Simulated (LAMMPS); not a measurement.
One set-up with several potentials: a periodic row of edge dislocations in Cu (fcc), 140 Å apart on the (111) plane, under a shear stress of 100 MPa at 300 K.

The levels:
- EAM-type AlCu.adp: classical MD, pair style adp, file AlCu.adp (LAMMPS); Apostol and Mishin, Phys Rev B 83, 054116 (2011)
- EAM-type AlCu.eam.alloy: classical MD, pair style eam/alloy, file AlCu.eam.alloy (LAMMPS); Cai and Ye, Phys Rev B, 54, 8398-8410 (1996)
- EAM-type CuNi.eam.alloy: classical MD, pair style eam/alloy, file CuNi.eam.alloy (LAMMPS); Onat and Durukanoglu, J Phys Cond Matt, 26, 035404 (2014)
- EAM-type CuZr_mm.eam.fs: classical MD, pair style eam/fs, file CuZr_mm.eam.fs (LAMMPS)
- EAM-type Cu_mishin1.eam.alloy: classical MD, pair style eam/alloy, file Cu_mishin1.eam.alloy (LAMMPS); Mishin, Phys Rev B, 63, 224106 (2001)
- EAM-type smf7: classical MD, pair style eam, the elements' _smf7.eam files (smf7) (LAMMPS); Foiles, Phys Rev B 32, 7685 (1985)
- EAM-type universal-3 set of Foiles, Baskes and Daw: classical MD, pair style eam, the elements' _u3.eam files (universal-3 set of Foiles, Baskes and Daw) (LAMMPS); Foiles et al, Phys Rev B, 33, 7983 (1986)

```json
[
 {"potential": "EAM-type AlCu.adp", "speed": "1352 ± 7 m/s", "drag": "1.9e-5 Pa s"},
 {"potential": "EAM-type AlCu.eam.alloy", "speed": "1296 ± 4 m/s", "drag": "2.0e-5 Pa s"},
 {"potential": "EAM-type CuNi.eam.alloy", "speed": "1361 ± 4 m/s", "drag": "1.9e-5 Pa s"},
 {"potential": "EAM-type CuZr_mm.eam.fs", "speed": "1156 ± 7 m/s", "drag": "2.2e-5 Pa s"},
 {"potential": "EAM-type Cu_mishin1.eam.alloy", "speed": "1382 ± 4 m/s", "drag": "1.9e-5 Pa s"},
 {"potential": "EAM-type smf7", "speed": "1300 ± 5 m/s", "drag": "2.0e-5 Pa s"},
 {"potential": "EAM-type universal-3 set of Foiles, Baskes and Daw", "speed": "1334 ± 5 m/s", "drag": "1.9e-5 Pa s"}
]
```

Caution: at such speeds drag grows with speed, so τ b / v is not the low-speed coefficient.

The ± values are statistical; the model's systematic error is not in them.
